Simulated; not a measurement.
## Convergence test for a (110) slab of PbI2 (cut from a parent of space group no. 164; 15 atoms in the cell)

```
CELL_PARAMETERS angstrom
      7.18446     0.00000     0.00000
      0.00000     7.90952     0.00000
      0.00000     0.00000    25.22540
ATOMIC_POSITIONS crystal
  Pb 0.00000 0.75000 0.31714
  Pb 0.00000 0.25000 0.40857
  Pb 0.00000 0.75000 0.50000
  Pb 0.00000 0.25000 0.59143
  Pb 0.00000 0.75000 0.68286
  I  0.25905 0.41667 0.31714
  I  0.74095 0.08333 0.31714
  I  0.25905 0.91667 0.40857
  I  0.74095 0.58333 0.40857
  I  0.25905 0.41667 0.50000
  I  0.74095 0.08333 0.50000
  I  0.25905 0.91667 0.59143
  I  0.74095 0.58333 0.59143
  I  0.25905 0.41667 0.68286
  I  0.74095 0.08333 0.68286
```

Method of the run: PBE, PAW files (plane waves).

The starting cell comes from a database of computed structures (which also holds hypothetical and non-ambient phases and stackings), without a prior relaxation at this level. The slab is cut from that crystal, and its faces are unrelaxed. Its lattice was rescaled in the plane by a random factor within 2.5 % of one. Spin-orbit coupling is off. Spin polarisation is off, though cut faces can carry moments; a gap of a slab can lie between surface states.

Held fixed: basis.ecutwfc = 420 eV; kpoints.mp_grid.grid = 3 2 1; hamiltonian.xc = pbe; hamiltonian.pseudopotentials = {kind: paw} (the program's default PAW files); scf.occupations.method = cold; scf.occupations.width = 0.136 eV; efield.axis = 3; efield.dipole_correction = true.

ΔF is the free energy per atom less that of the last row (1e-12 eV).

| scf.convergence.dr2_threshold | ΔF (meV/atom) | largest force (eV/Å) | gap on the mesh (eV) | iterations |
|---|---|---|---|---|
| 0.1 eV | 1.70 | 0.702 | 2.178 | 4 |
| 0.01 eV | 0.39 | 0.629 | 2.141 | 5 |
| 0.001 eV | 0.01 | 0.651 | 2.152 | 6 |
| 0.0001 eV | 0.00 | 0.655 | 2.157 | 8 |
| 1e-05 eV | 0.00 | 0.655 | 2.157 | 8 |
| 1e-06 eV | 0.00 | 0.655 | 2.157 | 9 |
| 1e-08 eV | 0.00 | 0.655 | 2.157 | 12 |
| 1e-10 eV | 0.00 | 0.655 | 2.157 | 14 |
| 1e-12 eV | 0.00 | 0.655 | 2.157 | 16 |

Energy within 1 meV/atom of the last row: from scf.convergence.dr2_threshold = 0.01 eV on; the one before it is off by 1.7 meV/atom.

Largest force within 0.01 eV/Å of the last row: from scf.convergence.dr2_threshold = 0.001 eV on; the one before it is off by 0.026 eV/Å. The value it settles on is 0.655 eV/Å at this level of theory and with the other settings as held.

The gap is read on the k-point mesh of the run and can differ from the gap over the whole zone at this level.

Keys are those of the program.
